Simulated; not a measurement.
Take Y in the hcp (Mg type) structure (space group P6_3/mmc, No. 194; a = 3.652 Å, c = 5.703 Å; relaxed with 0.1 eV smearing) as the base. Axes: x lies along a and z along c of the hexagonal cell.

All numbers come from an electronic-structure code, PBE, PAW, cutoff 420 eV, scalar-relativistic without spin-orbit coupling.

For the base:

The shortest interatomic distance comes out as 3.546 Å.

The change: tensor shear ε_xz = +0.57 % (engineering shear γ = 0.0114), atoms relaxed at fixed cell.

Task: How does this affect the shortest interatomic distance, stress and energy relative to the base?

Result: The shortest interatomic distance drops by 0.0167 Å (3.546 Å → 3.530 Å); the stress (xx, yy, zz, yz, xz, xy; compression positive) amounts to (0.0, 0.0, 0.0, 0.0, -0.3, 0.0) GPa; the energy rises by 0.3 meV/atom.

The cells carry an imposed strain or load. Whether these cells are dynamically stable was not tested. The final runs are not spin-polarised.
